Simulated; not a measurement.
Consider SrTiO$_{3}$ in the cubic perovskite structure (space group Pm-3m, No. 221; a = 3.9365 Å). Axes: x, y, z lie along the cube axes.

(Cell as relaxed with PBE.)

Levels (PAW, earlier PAW set): PBE (420 eV, no spin-orbit coupling); r2SCAN (500 eV, no spin-orbit coupling).

Each level relaxes its own structure.

```json
[
 {"base": "volume per atom", "PBE": "12.20 Å³", "r2SCAN": "11.93 Å³"},
 {"base": "lattice parameter a", "PBE": "393.6 pm", "r2SCAN": "390.8 pm"},
 {"base": "band gap", "PBE": "1.85 eV", "r2SCAN": "2.27 eV"}
]
```

Modification: strain tensor (xx, yy, zz, yz, xz, xy) = (+1.34, −1.70, +0.83, +0.64, −0.08, −0.89) %, atoms relaxed at fixed cell.

| quantity | PBE | r2SCAN |
|---|---|---|
| stress (xx, yy, zz, yz, xz, xy; compression positive) | (-3.04, 3.62, -2.07, -1.38, 0.16, 1.92) GPa | (-3.45, 4.10, -2.34, -1.54, 0.18, 2.14) GPa |
| electron mass | 0.46 mₑ along x, 1.5 mₑ along y, 0.43 mₑ along z (at Γ) | 0.48 mₑ along x, 1.5 mₑ along y, 0.45 mₑ along z (at Γ) |
| band gap | 1.76 eV | 2.18 eV |

PBE's band gap lies 0.42 eV below r2SCAN's. Neither level is exact; r2SCAN is the comparison here, not a measurement.

Effective masses come from finite differences of ±0.01 Å⁻¹. Whether these cells are dynamically stable was not tested. All final runs are without spin polarisation. Many cubic perovskites are stable only at high temperature; tilts and polar distortions were not tested.
